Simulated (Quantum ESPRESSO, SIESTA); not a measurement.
# Code comparison for VN (Fm-3m, 2 atoms in the cell)

Self-consistent single point.

```xyz
2
Lattice="0.0000 2.0852 2.0852 2.0852 0.0000 2.0852 2.0852 2.0852 0.0000" Properties=species:S:1:pos:R:3 pbc="T T T"
V      0.0000     0.0000     0.0000
N      2.0852     2.0852     2.0852
```

Shared settings, as Quantum ESPRESSO writes them: occupations = smearing; smearing = gaussian; degauss = 0.0147 Ry; K_POINTS = automatic 11 11 11 0 0 0. Potentials and cutoffs stand in the table.

```json
[
 {"code": "SIESTA", "model": "GGA PBE+U, numerical atomic orbitals TZP, PseudoDojo PBE standard norm-conserving potentials (rewritten from UPF to PSML)", "pressure (GPa)": "1.54", "cutoff": "grid 300 Ry"},
 {"code": "Quantum ESPRESSO", "model": "PBE+U, PseudoDojo standard norm-conserving (PBE) pseudopotentials", "pressure (GPa)": "-4.88", "cutoff": "85 Ry"}
]
```

Hubbard term: ortho-atomic; U V-3d 6 eV.

On both runs: spin polarisation is off, so a magnetic state, if there is one, cannot be reached. The U value is a test value, and with U on an open shell several self-consistent states can exist.

The spread over the programs that give each value: pressure within 6.42 GPa.

SIESTA uses small atom-centred bases, whose incompleteness enters pressures, forces and empty levels differently from a plane-wave cutoff. The same U acts on different projectors in each program, which moves gaps, moments and pressures.

The starting cell comes from a database of computed structures (which also holds hypothetical and non-ambient phases and stackings), without a prior relaxation at this level. Its lattice was rescaled by a random factor within 2.5 % of one.

Left out of this page: unnamed code (on a method kept out of this collection); GPAW and Elk (not drawn, or without a comparable value).
